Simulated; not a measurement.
**A computed series for TiAl: response to strain**

The reference is TiAl (space group P4/mmm, No. 123; a = 2.824 Å, c = 4.075 Å; relaxed with 0.1 eV smearing).

Strains are applied to the cell and any free atomic positions relax.

All numbers come from PBE, scalar-relativistic without spin-orbit coupling.

Candidates:
(a) isotropic strain +2.00 %
(b) isotropic strain +3.00 %
(c) isotropic strain +0.50 %
(d) isotropic strain +2.50 %
(e) isotropic strain −1.50 %

Notes on the quantities. energy relative to the base: free energy F.

### Question
Order them by energy relative to the base, lowest first.

### Answer
(c) isotropic strain +0.50 % (+1.3 meV/atom), (e) isotropic strain −1.50 % (+12 meV/atom), (a) isotropic strain +2.00 % (+19 meV/atom), (d) isotropic strain +2.50 % (+30 meV/atom), (b) isotropic strain +3.00 % (+43 meV/atom)

Whether these cells are dynamically stable was not tested. The final runs are not spin-polarised.
